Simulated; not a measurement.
The reference is Ag in the fcc (Cu type) structure (space group Fm-3m, No. 225; a = 4.1486 Å).

(Cell as relaxed with PBE.)

Levels (PAW): PBE (420 eV, spin-orbit coupling left out); r2SCAN (500 eV, spin-orbit coupling left out).

Each level relaxes its own structure.

```tsv
base	PBE	r2SCAN
volume per atom	17.85 Å³	17.30 Å³
lattice parameter a	4.149 Å	4.105 Å
band gap	zero	zero
```

Now apply this change: a fraction x = 0.25 of the Ag sites is given to Cu, ordered in a cell of 4 atoms (starting symmetry Cmmm) and fully relaxed.

```json
[
 {"quantity": "mixing energy (to 0.01 eV only: unlike meshes or grids)", "PBE": "+0.08 eV/atom", "r2SCAN": "___"},
 {"quantity": "band gap", "PBE": "zero", "r2SCAN": "___"},
 {"quantity": "volume per atom", "PBE": "16.49 Å³", "r2SCAN": "___"}
]
```

**Question.** Predict the r2SCAN column.

**Answer.** 
- mixing energy (to 0.01 eV only: unlike meshes or grids), r2SCAN: +0.09 eV/atom
- band gap, r2SCAN: zero
- volume per atom, r2SCAN: 15.94 Å³

PBE's mixing energy lies 0.015 eV/atom below r2SCAN's; PBE's volume per atom lies 0.55 Å³ above r2SCAN's (3.4 %); the two agree on the band gap. Neither level is exact; r2SCAN is the comparison here, not a measurement.

These are small ordered cells, not random alloys; other orderings at the same x differ. Stability against distortions was not tested. All final runs are without spin polarisation.
